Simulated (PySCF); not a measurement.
PySCF 2.14.0, BP86/def2-svp, df: Mg(Br)(fmdH)(OH2)2 ([OH2]->[Mg]1(<-[OH2])([Br])[NH]C=[NH]->1), 14 atoms. The geometry is a generated start, not checked to be a minimum at this level.

```
Property                      Result
-------------------  ---------------
task                          energy
method                          bp86
basis                       def2-svp
two-electron scheme  density fitting
mol.max_memory               3000 MB
mf.max_cycle                     100
mf.conv_tol          1e-09 (default)
mf.grids.level           3 (default)
basis functions                  155
grid points                   177752
```

```xyz
14

Mg     0.0757    -0.1035    -0.2874
Br     1.1976    -1.2778    -2.0762
C      1.0617     0.7889     1.6200
N      0.6522    -0.4455     1.6018
N      0.8545     1.5143     0.5625
H      1.5666     1.2053     2.5028
H      0.8323    -0.9608     2.4516
H      1.1904     2.4642     0.6192
O     -1.1221     0.8158    -1.7957
H     -0.6909     0.5013    -2.6024
H     -1.5692     1.6450    -1.9809
O     -1.4524    -1.6896    -0.2774
H     -1.5547    -2.1507     0.5606
H     -1.0416    -2.3069    -0.8984
```

With the defaults (mf.DIIS = CDIIS, mf.diis = true, mf.diis_space = 8, mf.init_guess = minao, mf.damp = 0, mf.diis_start_cycle = 1) it converges in 13 Fock builds. One run each on 2 threads, 1 BLAS thread, with these changes:
- mf.init_guess = huckel
- mf.init_guess = mod_huckel
- mf.diis_space = 12
- mf.init_guess = sap
- mf.DIIS = EDIIS
- mf.diis = false
- mf.diis_space = 20
- mf.init_guess = atom
- mf.diis = false, mf.damp = 0.7, mf.diis_start_cycle = 999

### Question
Name the settings that don't reach the solution of the defaults.

### Answer
No convergence: mf.DIIS = EDIIS; mf.diis = false (the run ends without SCF convergence in 100 cycles). The rest reach the solution of the defaults.

```tsv
setting	Fock builds	end
the defaults	13	same solution
mf.diis_space = 12	13	same solution
mf.diis_space = 20	13	same solution
mf.init_guess = atom	15	same solution
mf.init_guess = mod_huckel	16	same solution
mf.init_guess = huckel	16	same solution
mf.init_guess = sap	23	same solution
mf.diis = false, mf.damp = 0.7, mf.diis_start_cycle = 999	25	same solution
mf.DIIS = EDIIS	101	no convergence
mf.diis = false	101	no convergence
```
